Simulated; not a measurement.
Consider a (110) superlattice of 7 layers of GaN and 7 of NbN (both in the rock salt type), in-plane lattice that of GaN; the cell holds Ga7N14Nb7 (GaN and NbN held in this type, which need not be the stable form). NbN is a metal, and barriers are from its Fermi level to the edges of the other layer.

Level of theory: PBE (plane waves to 420 eV, PAW). No spin–orbit coupling; the runs are not spin-polarised. Its k-point mesh 12×9×2, Fermi–Dirac width 0.05 eV.

### Question
Predict its period and band alignment.

### Answer
* **period**: 22.12 Å
* **in-plane lattice vector**: 3.018 Å
* **strain of bulk NbN held on this lattice, in plane and along the normal**: -3.47 %, then +3.85 %
* **hole barrier (PBE)**: 1.49 eV
* **electron barrier (PBE)**: -1.08 eV
